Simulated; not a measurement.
Total energies of slabs of the (010) face of MnP-type NiSi (29.075 Å² a face), relaxed in the 1x1 cell at growing thickness on one mesh; they count from the potentials' own zero. For a series of one composition E(N) = N·e + 2γA once the faces are apart.

The numbers are results of PBE (plane waves to 420 eV, PAW), not measurements.

| slab | atoms N | E (eV) |
|---|---|---|
| 12 atoms | 12 | -38852.740 |
| 20 atoms | 20 | -64758.709 |
| 28 atoms | 28 | -90664.896 |
| 36 atoms | 36 | ? |
| 44 atoms | 44 | -142477.186 |
| 60 atoms | 60 | -194289.497 |
| 76 atoms | 76 | -246101.799 |

Fit a straight line y = a·x + b by least squares to the 6 complete rows (x: atoms N; y: E (eV)).

the means are x̄ = 40.0000000 and ȳ = -129524.13783; Σ(x − x̄)² = 3040.0 and Σ(x − x̄)(y − ȳ) = -9844333.80, so a = -3238.26770 and b = ȳ − a·x̄ = 6.5700. The largest residual is 0.0977. The slope is the bulk energy an atom on this mesh, and γ = b/2A = 1.81 J/m² (1 eV/Å² = 16.02 J/m²); the thickest slab against a separate bulk run gives 1.83 J/m².

What does the line predict for the withheld row, 36 atoms, and what did the calculation give?

the line gives -116571.067; the calculation gave -116571.065, a miss of 0.002 eV, far smaller than the fitted rows' scatter (residuals up to 0.0977 eV), so partly luck.
